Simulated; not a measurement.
A user runs the unnamed code on FePt (P4/mmm, 2 atoms in the cell) and asks whether the run is sound. The aim is a self-consistent single point with DFT, revPBE, plane waves, PAW files made with PBE.

Input:

Unnamed-code input:
```yaml
# FePt
crystal:
  lattice:
    - [2.771921, 0.000000, 0.000000]
    - [0.000000, 2.771921, 0.000000]
    - [0.000000, 0.000000, 3.797531]
  atoms:
    - { symbol: Fe, position: [0.000000, 0.000000, 0.000000], spin: 4.0 }
    - { symbol: Pt, position: [0.500000, 0.500000, 0.500000], spin: 1.0 }
basis:
  ecutwfc: 65.0
kpoints:
  mp_grid: { grid: [12, 12, 9] }
hamiltonian:
  xc: revpbe
  pseudopotentials: { paw: { folder: ./paw }, kind: paw }
magnetization:
  spin_polarized: true
scf:
  occupations: { method: methfessel_paxton, width: 0.136 }
output:
  forces: true
  eigenvalues: true
  stress: true
```

Output, abridged:

```
WARN basis.ecutwfc = 65 eV is below the records' recommended cutoff, and the density's cutoff is lower with it unless basis.ecutrho_ratio is high enough to …
   [... lines left out ...]
Basis set: ecut = 65 eV, 37 PW (Γ), exchange–correlation on 16×16×20 points (8 copies of the dense FFT grid, shifted against one another)
Bands: 24, of which v1, the nominal top of the filled ones, is band 17 counted from 1 (16 counted from 0)
Symmetry: 16 space group operations
Space group: P4/mmm (ITA 123), of the structure as read, at distance tolerance 3.1e-5 Å
Magnetic group: BNS 123.339 (UNI 999), of the structure as read, at distance tolerance 3.1e-5 Å
k-points: 140 of 1296
PAW frozen core: Fe, regenerated for the run's functional, and the local potential with it
PAW frozen core: Pt, regenerated for the run's functional, and the local potential with it
Initial density: superposition of atomic densities (chi_scale 0.1, normalization cell)
Starting moments: Σ|m| = 5 μB on 2 of 2 sites
Initial wavefunctions: pseudopotential atomic-orbital guess
Eigensolver: davidson
Functional: x = revpbe(κ = 1.245, μ = 0.2195149727645171), c = pbe(β = 0.06672455060314922)
SCF iter   1: F=—  HF=-16519.730507 eV  |F-HF|=—  |Δ(HF+E_count)|=         —  Δρ=1.17e0 (↑1.17e0 ↓7.19e-1)  dr2=7.51e2  dr2_m=2.02e1  M=0.286 μB ∫|m|=0.291 μB  β_m=0.30  ethr=3.10e-3  ⟨swp⟩=1.0  Hψ=9810  notcnv=0
Mixer restart at iter 1: flushing history
all-band conjugate gradients solve this SCF's bands
preconditioner: auto → none
   [... lines left out ...]
SCF iter  16: F=—  HF=-15840.416938 eV  |F-HF|=—  |Δ(HF+E_count)|=   1.36e-8  S|Δr|=    0.00e0  Δρ=9.06e-7 (↑9.06e-7 ↓8.76e-7)  dr2=7.34e-11  dr2_m=1.95e-10  M=0.000 μB ∫|m|=0.000 μB  β_m=0.96  ethr=4.00e-12  ⟨swp⟩=2.9  Hψ=14038  notcnv=0
SCF iter  17: F=-15840.416938 eV  HF=-15840.416938 eV  |F-HF|=3.64e-12  |Δ(HF+E_count)|=  2.75e-10  S|Δr|=    0.00e0  Δρ=5.73e-8 (↑4.97e-8 ↓5.73e-8)  dr2=4.14e-13  dr2_m=7.00e-13  M=0.000 μB ∫|m|=0.000 μB  ethr=1.00e-12  ⟨swp⟩=1.9  Hψ=9198  notcnv=0
SCF 1 converged in 17 iterations: F = -15840.416938 eV  dr2 = 4.14e-13
WARN: the starting moments were not kept: the SCF closed with an absolute magnetisation of 1.3e-6 μB, where they sum to 5 μB in size (2 sites) …
   [... lines left out ...]
Absolute magnetization: 0.0000 μB (∫|ρ↑−ρ↓|, with the PAW one-centre terms)
Free energy (F): -15840.416938 eV
Fermi energy:    34.032968 eV
   [... lines left out ...]
--- Stress (GPa, compression-positive) ---
    -7251.936512       0.000000       0.000000
        0.000000   -7251.936512       0.000000
        0.000000       0.000000   -7260.830490
  P = ⅓ Tr σ = -7254.9012 GPa (-72549.012 kbar)
  The stress holds no Pulay correction (an occupied level lies too near the plane-wave cutoff): it is that at fixed plane waves, as pw.x and ABINIT print it
```

Task: Is anything amiss in this input, and did it matter?

Result: The run is not sound. The fault is a basis or grid far too coarse for these potentials. Far below the cutoff that the potentials were made for, the basis cannot represent the orbitals near the nuclei, and energies, forces and above all the stress go wrong. To fix it, restore the cutoff that the potentials need and check convergence. The run converged in 17 iterations without an error; against the sound input the free energy rises by 589 eV/atom, the pressure goes from -3.92 to -7255 GPa and the size of the net moment goes from 1.70 to 0.00 μB/atom.

An input that runs soundly differs in these lines (not the only fix; some lines may just follow from the change or write a value another way):
```diff
-  ecutwfc: 65.0
+  ecutwfc: 420.0
```

With that input, the run converged in 12 iterations: free energy E − TS (on the zero of these files) -17018.9762 eV; Fermi level (on the code's own zero) 19.23 eV; pressure -3.92 GPa; size of the cell's spin moment 3.39 μB (DFT, revPBE, plane waves, PAW files made with PBE).

On the sound input: the starting cell comes from a database of computed structures (which also holds hypothetical and non-ambient phases and stackings), without a prior relaxation at this level. Its lattice was rescaled by a random factor within 2.5 % of one. Spin-orbit coupling is off. The magnetic order is the one reached from the typed start; others were not searched systematically. With a pressure of about -4 GPa the cell is away from its equilibrium volume at this level. The unnamed code's pressure includes its estimate of the finite-basis (Pulay) stress.
